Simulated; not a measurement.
## Stackings of Y-slab on GaS

Shifts are of the upper layer in fractions of its own cell; each row is held in its registry by symmetry or ends near it. The vacuum step is the top level less the bottom one. Sheets (the planes next to the gap being S below and Y above; layers strained to one cell).

Methods: PBE+D3(BJ) (plane waves to 420 eV, PAW); PBE (plane waves to 420 eV, PAW); r2SCAN (plane waves to 500 eV, PAW). Geometries and values that name no level are of the first. No spin–orbit coupling. A dipole correction is on.

```csv
registry and contact,space group,spacing (Å),energy over the lowest (meV/Å²),vacuum step (eV)
"antiparallel, shifted by (1/3,2/3), started at 2.9 Å; facing atoms over hollows or bridges",P3m1,2.02,22.1,-1.13
"antiparallel, shifted by (2/3,1/3), started at 2.9 Å; facing atoms over hollows or bridges",P3m1,1.89,0.0,-0.92
"parallel, no shift, started at 2.9 Å; facing atoms over hollows or bridges",P3m1,1.91,0.9,-0.86
"parallel, shifted by (1/3,2/3), started at 2.9 Å; facing Y atop S",P3m1,2.76,[?],-0.85
"parallel, shifted by (2/3,1/3), started at 2.9 Å; facing atoms over hollows or bridges",P3m1,2.04,22.1,-1.03
```

Question: Fill in the missing entries.

Answer: 
- parallel, shifted by (1/3,2/3), started at 2.9 Å; facing Y atop S, energy over the lowest (meV/Å²): 44.3
